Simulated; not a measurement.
**Brucite Mg(OH)₂ (model structure)**

These are r²SCAN-D4 (PAW) values and carry that method's errors.

Cell: relaxed at this level.

For brucite Mg(OH)₂ (model structure), the interlayer binding energy comes out as 31.3 meV/Å², the layer repeat distance is 4.632 Å and the gap between the layers is 0.640 Å.

Note: a distance lies near a switch of the dispersion term, which can move the cell.

Static lattice: no zero-point or thermal effects.

Cost on a shared machine: around 2.3 core-minutes (rough).

A model structure was made by putting elements into a prototype or built by hand; here it ended with the formula and space group of a phase in our tables.

The program is a quantum-chemistry and plane-wave code.
